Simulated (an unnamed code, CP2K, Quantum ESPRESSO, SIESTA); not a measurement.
**Code comparison for CaC2 (P1, 3 atoms in the cell)**

Self-consistent single point, at a second geometry (atoms moved at random). First geometry:

```xyz
3
Lattice="-1.9343 1.9343 3.2021 1.9343 -1.9343 3.2021 1.9343 1.9343 -3.2021" Properties=species:S:1:pos:R:3 pbc="T T T"
Ca     0.0000     0.0000     0.0000
C      0.0000     0.0000     3.8290
C      0.0000     0.0000     2.5752
```

Second geometry:
```
CELL_PARAMETERS angstrom
     -1.93430     1.93430     3.20211
      1.93430    -1.93430     3.20211
      1.93430     1.93430    -3.20211
ATOMIC_POSITIONS crystal
  Ca 0.98208 0.00945 0.99694
  C  0.61184 0.61166 0.02114
  C  0.40608 0.37889 0.98192
```

Shared settings, as the unnamed code writes them: kpoints.mp_grid.grid = 12 12 12; scf.occupations.method = fixed. Potentials and cutoffs stand in the table.

```csv
code,model,ΔF from the first geometry (meV/atom),pressure (GPa),largest force (eV/Å),gap on the mesh (eV),cutoff
SIESTA,"LDA PW92, numerical atomic orbitals TZP, PseudoDojo LDA standard norm-conserving potentials (rewritten from UPF to PSML)",8.5,1.95,0.641,1.627,grid 300 Ry
unnamed code,"LDA (PW92), default PAW files made with PBE",22.1,-7.23,2.217,1.099,420 eV
CP2K,"LDA (Pade form), GPW, DZVP-MOLOPT-SR-GTH basis, GTH-PADE potentials (GTH_POTENTIALS)",22.3,-7.20,2.193,1.019,grid 500 Ry
Quantum ESPRESSO,"LDA (PZ), GBRV 1.5 ultrasoft (LDA) pseudopotentials",20.7,-6.93,2.103,1.106,40 Ry
```

Size of the force on each atom (eV/Å): Sizes of forces hide their directions.

```
code                Ca1     C2     C3
----------------  -----  -----  -----
SIESTA            0.561  0.641  0.637
unnamed           0.313  2.217  2.126
CP2K              0.325  2.193  2.111
Quantum ESPRESSO  0.315  2.103  2.014
```

Gaps are read on the mesh.

The spread over the programs that give each value: ΔF from the first geometry within 13.8 meV/atom; pressure within 9.18 GPa; largest force within 1.576 eV/Å; gap on the mesh within 0.608 eV.

SIESTA and CP2K use small atom-centred bases, whose incompleteness enters pressures, forces and empty levels differently from a plane-wave cutoff. The unnamed code's pressure is given at a fixed set of plane waves, as the other plane-wave codes print theirs; with its correction for the finite basis it is -6.96 GPa (the shift of 0.26 GPa shows how far the cutoff is from converged). The same LDA comes in different parametrisations, which differ slightly. In the pressure, SIESTA (by 9.02) lies more than 1 GPa from the median of the plane-wave programs. In the gap, SIESTA (by 0.524) lies more than 0.12 eV from the median of the plane-wave programs. In the force vectors, SIESTA (by 1.652) lies more than 0.08 eV/Å from the median of the plane-wave programs. The other three programs agree closely, CP2K with its small basis among them, so SIESTA's row shows a fault of the basis or potentials set here, not the usual spread between codes, and shouldn't be taken as the LDA result for this crystal.

The starting cell comes from a database of computed structures (which also holds hypothetical and non-ambient phases and stackings), without a prior relaxation at this level. For this run, on top of that: atoms moved at random.

Keys are those of the unnamed code.
